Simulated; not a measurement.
System: Ba vacancy in cubic BaSnO3 (charge state -2). The step: a nearby Ba atom hops onto the vacant site; the atom moves 4.09 Å along (0.00, 0.00, -0.98) of the unit cell; the moving atom starts with neighbours 2 O at 2.87, 2 O at 2.88, 4 O at 2.96, 2 O at 2.97, 2 O at 3.09; 4 Sn at 3.58 Å and ends with 2 O at 2.87, 2 O at 2.88, 4 O at 2.96, 2 O at 2.97, 2 O at 3.09; 4 Sn at 3.58 Å. DFT values are from the program (plane-wave PAW, 420 eV unless said) in a cell of 60 host sites, spin-restricted, static, with no finite-size correction. The charge state is imposed; whether it is stable for some Fermi level was not computed. Forms of the defect that were not tried may lie lower. For the PBE band: the saddle point's order was not checked, and it lies on a symmetry element of the cell, where a band can be held.

| Level | Forward barrier (eV) | Cost of the band or of the saddle's single point |
|---|---|---|
| CHGNet universal potential (has no charge state), its own band | 3.83 | - |
| PBE, one k-point at (0.250, 0.250, 0.250), band relaxed | 4.19 | roughly 40 core-minutes |
| PBE, a 2×2×2 k-point mesh shifted by half a step, same geometries | 4.19 | around 2.2 core-minutes (rough) |
| r2SCAN at 500 eV, one k-point at (0.250, 0.250, 0.250), same geometries | ? | roughly 70 core-seconds |

**Question.** Fill in the missing entries.

**Answer.** 
- r2SCAN at 500 eV, one k-point at (0.250, 0.250, 0.250), same geometries, Forward barrier (eV): 4.47

The program is a first-principles code.
